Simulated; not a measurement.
# N_O in monoclinic ZrO2

All values below come from PBE, PAW (plane waves to 420 eV). A 2×2×2 supercell of 96 sites was used; the energies come from a 2×2×2 shifted sampling of its zone. Site at the start: the O(1,3-fold) site. Energies of charged states are corrected for periodic images (point charge plus alignment at distant sites). Dielectric constants: PBE linear response of the host. Finite-size and sampling errors can reach tenths of an eV here.  Spin–orbit coupling is left out. Each state is the lowest found from its start.

Formation energies E_f are given with the Fermi level at the valence-band maximum. Chemical conditions: Zr-rich (Δμ(O) = -5.13 eV, Δμ(N) = -3.46 eV, bounded by rock-salt ZrN; only phases computed here count, gases as isolated molecules at 0 K). Reference phases: N: N2 molecule in a box, O: O2 molecule in a box.

```csv
charge,moment (μB),point group,largest move off a lattice site (Å),image correction with alignment (eV),"E_f, Zr-rich (eV)",above the lowest spin state (eV)
+1,2.0,C1,0.23,0.07,3.28,0.00
+1,not spin-polarised,C1,0.11,0.06,3.87,0.59
0,1.0,C1,0.06,0.00,3.79,0.00
−1,not spin-polarised,C1,0.08,0.07,4.70,0.00
```

Point groups are those of the whole cell at tolerances of 0.03 and 0.1 Å ("near" where only the looser one holds); none is given for unsettled states.

Transition levels above the valence-band maximum: ε(+1/0) = 0.51 eV; ε(0/−1) = 0.91 eV. On the lower envelope of the bound states, inside the gap: (+1/0) at 0.51 eV; (0/−1) at 0.91 eV.

Flagged in the runs: a host whose relaxation on this sampling wasn't shown to rest.

All states together cost about 3 core-hours (a rough figure).
